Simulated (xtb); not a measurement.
xtb 6.7.1, GFN2-xTB: Hf(NEt2)3(Cp) (CC[N](CC)[Hf+]([N](CC)CC)[N](CC)CC.c1cc[cH-]c1), 56 atoms. The geometry is a generated start, not checked to be a minimum at this level.

```yaml
run_flags: --grad
method: GFN2-xTB
"--acc": 1 (default)
"--etemp (K)": 300 (default)
basis_functions: 125
valence_electrons: 122
```

Charge 0 and multiplicity 1 are set for this test and not shown to be the ground state.

One run each on 1 thread. Values of broydamp tried: 0.02, 0.05, 0.1, 0.2, 0.4 (default), 0.6, 0.8, 1.

Question: Which value of broydamp needs the fewest SCC iterations, and what happens away from it?

Answer: Fewest SCC iterations, within one of each other: 0.2 with 17, 0.4 (default) with 17. The count rises to 50 at 0.02. All converge to one solution.

```csv
broydamp,SCC iterations,end
0.02,50,same solution
0.05,24,same solution
0.1,19,same solution
0.2,17,same solution
0.4 (default),17,same solution
0.6,20,same solution
0.8,27,same solution
1,33,same solution
```
